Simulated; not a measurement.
## Effect of 3 layers on AgI

Consider AgI in the wurtzite structure (space group P6_3mc, No. 186; a = 4.685 Å, c = 7.662 Å). Axes: x lies along a and z along c of the hexagonal cell.

It is then changed as follows: a free-standing slab of 3 layers (12 atoms, 4 a layer) is cut normal to the y axis, with 15 Å of vacuum and the in-plane cell held at bulk.

Calculations: unnamed code, PBE, PAW, cutoff 420 eV, scalar-relativistic without spin-orbit coupling. Settings: 7×5×1 k-points, 0.05 eV Fermi–Dirac smearing, for the changed cell.

The layer's space group (with vacuum) is Pmn2_1 (No. 31) and the band gap increases by 0.29 eV, from 1.37 eV to 1.66 eV. The gap character is direct at Γ and the valence-band top at Γ (three highest levels, from the VBM) changes from 0.00, 0.00, -0.06 eV to 0.00, -0.16, -0.23 eV. The excess energy per area of both faces (slab less bulk energy over the cell's area: twice a surface energy) is 0.14 J/m² and the thickness between the outermost nuclei is 9.80 Å. The change of the spacing d12 from its bulk value of 1.353 Å comes out as -26.3 % and the change of the spacing d23 from its bulk value of 2.705 Å comes out as +1.0 %.

Final structure:

```xyz
12
Lattice="4.6852 0.0000 0.0000 0.0000 7.6621 0.0000 0.0000 0.0000 24.4675" Properties=species:S:1:pos:R:3 pbc="T T T"
Ag     2.3426     8.0326     8.3171
I      2.3426     2.9204     7.3320
Ag     4.6852     3.6282     8.7500
I      4.6852     6.6011     8.8930
Ag     4.6852     7.6041    11.5931
I      4.6852     2.8152    11.5151
Ag     7.0278     3.7731    12.8745
I      7.0278     6.6463    12.9524
Ag     7.0278     7.4593    15.7176
I      7.0278     2.7700    15.5745
Ag     9.3704     4.2016    16.1504
I      9.3704     6.7515    17.1355
```

Cost of the whole job for the changed cell (relaxation, final SCF and bands): about 13 core-minutes (a rough figure).

Slab and bulk use different k-meshes, which limits the precision of the excess energy. Spin-orbit coupling, missing from the scalar runs, can matter with I. No phonon test of stability was made. Labels are those of the standard path for the cell's own space group.
